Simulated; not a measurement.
This concerns the formation energy of the neutral O_i in P (black phosphorus, Cmce). Reaction: 96 P (black phosphorus) + 1/2 O2 (gas) → cell A.

Cell A: a supercell of 96 sites of P (black phosphorus, Cmce) with O off the lattice sites (2 P at 1.63–1.65 Å); spin state with PBE: run without spin, k-point mesh 2×2×2.
```
CELL_PARAMETERS angstrom
     13.29098     0.00000     0.00000
      0.00000    10.19428     0.00000
      0.00000     0.00000    12.48166
ATOMIC_POSITIONS crystal
  P  0.99965 0.60288 0.30144
  P  0.12508 0.89055 0.02427
  P  0.00024 0.89025 0.14307
  P  0.12352 0.60096 0.18170
  P  0.12501 0.10373 0.30912
  P  0.99965 0.38778 0.02334
  P  0.12615 0.38693 0.14149
  P  0.00026 0.10356 0.19061
  P  0.99757 0.59939 0.64496
  P  0.12597 0.89055 0.35866
  P  0.00017 0.89152 0.47632
  P  0.11500 0.59819 0.52244
  P  0.12437 0.10468 0.64334
  P  0.99777 0.38868 0.34790
  P  0.12104 0.38661 0.46822
  P  0.99994 0.10496 0.52453
  P  0.00115 0.60322 0.98029
  P  0.12531 0.89139 0.69127
  P  0.99995 0.89001 0.80944
  P  0.12501 0.60478 0.86013
  P  0.12389 0.10449 0.97747
  P  0.99923 0.38726 0.69844
  P  0.12585 0.39112 0.81458
  P  0.99996 0.10345 0.85807
  P  0.24558 0.60919 0.30290
  P  0.37524 0.89144 0.02438
  P  0.25013 0.89123 0.14255
  P  0.37457 0.60586 0.18995
  P  0.37441 0.10786 0.30737
  P  0.25114 0.39004 0.02277
  P  0.37546 0.39290 0.14180
  P  0.24903 0.10492 0.18948
  P  0.23930 0.59835 0.63609
  P  0.37614 0.89610 0.35815
  P  0.25160 0.89321 0.47720
  P  0.34647 0.60555 0.50265
  P  0.37468 0.11156 0.64343
  P  0.24783 0.39431 0.35267
  P  0.37229 0.39138 0.47507
  P  0.24922 0.10662 0.52505
  P  0.25114 0.60427 0.97688
  P  0.37449 0.89996 0.69271
  P  0.24988 0.89474 0.81040
  P  0.37467 0.60544 0.85574
  P  0.37488 0.10508 0.97760
  P  0.24753 0.38785 0.69218
  P  0.37512 0.39273 0.80756
  P  0.24922 0.10694 0.85967
  P  0.49913 0.60720 0.30998
  P  0.62516 0.89070 0.02521
  P  0.49999 0.89176 0.14330
  P  0.62334 0.60484 0.18967
  P  0.62633 0.10869 0.30661
  P  0.49995 0.39317 0.02317
  P  0.62338 0.39073 0.14274
  P  0.50013 0.10560 0.18930
  P  0.52420 0.61110 0.66337
  P  0.62554 0.89691 0.35644
  P  0.50183 0.90392 0.47470
  P  0.63756 0.60322 0.53517
  P  0.62617 0.10790 0.64307
  P  0.50044 0.39532 0.36025
  P  0.62672 0.39260 0.47777
  P  0.50062 0.11478 0.52464
  P  0.50051 0.60633 0.97397
  P  0.62383 0.89413 0.69052
  P  0.49971 0.89532 0.80991
  P  0.62853 0.60786 0.85948
  P  0.62609 0.10443 0.97824
  P  0.50029 0.39525 0.68875
  P  0.62552 0.39329 0.81029
  P  0.50088 0.10729 0.86005
  P  0.74955 0.60637 0.30632
  P  0.87513 0.88994 0.02456
  P  0.75029 0.89100 0.14336
  P  0.87310 0.60319 0.18575
  P  0.87538 0.10471 0.30866
  P  0.74763 0.38846 0.02336
  P  0.87403 0.38828 0.14141
  P  0.75166 0.10535 0.18876
  P  0.76230 0.59867 0.64729
  P  0.87521 0.89145 0.35768
  P  0.74986 0.89313 0.47567
  P  0.87855 0.60062 0.52346
  P  0.87547 0.10471 0.64341
  P  0.74812 0.39368 0.35493
  P  0.87568 0.38890 0.46954
  P  0.75099 0.10612 0.52461
  P  0.75021 0.60213 0.98162
  P  0.87480 0.89102 0.69094
  P  0.74930 0.89084 0.80896
  P  0.87534 0.60202 0.86380
  P  0.87557 0.10319 0.97678
  P  0.75438 0.38602 0.69735
  P  0.87639 0.38717 0.81949
  P  0.75040 0.10373 0.85886
  O  0.44017 0.65935 0.57417
```

Reference: P (black phosphorus, Cmce), 96 atoms in the cell, the relaxed perfect crystal repeated, atoms not moved again, k-point mesh 2×2×2 on the run's own vectors.

Reference: an isolated O2 molecule (triplet) in a box of 11 × 11 × 13 Å.

Plane-wave PAW calculations with the program, its default PAW set, cutoff 420 eV, 500 eV for r2SCAN. The structures are at rest with PBE+D3(BJ), within the held lattices; other levels are single points on them. Neutral cells; Fermi-Dirac smearing of at most 0.05 eV in the solids, energies taken to zero width. The lattices are those relaxed with PBE+D3(BJ), so at other levels the solids can be strained, which adds to the spread. Larger cells are relaxed on a coarser mesh till forces fall under 0.03 eV/Å, which some starts already meet. A dispersion term (D3(BJ), or D4 for r2SCAN) was computed beside these levels and is taken off wherever the name lacks it. No zero-point or thermal terms. No structure search was made; lower ones may exist. Values are for these cell sizes. Mesh and cell size may move defect energies by 0.1 eV or more.

Question: Predict the value from PBE+D3(BJ).

Answer: -1.03 eV, for 96 P (black phosphorus) + 1/2 O2 (gas) → cell A.

Question: What do the other levels give, and how wide is the spread?

Answer: 
```json
[
 {"Level": "r2SCAN", "value (eV)": "-0.88", "less PBE+D3(BJ)": "0.15"},
 {"Level": "r2SCAN+D4", "value (eV)": "-0.99", "less PBE+D3(BJ)": "0.04"}
]
```

The levels shown span 0.15 eV, from PBE+D3(BJ) (-1.03) to r2SCAN (-0.88).
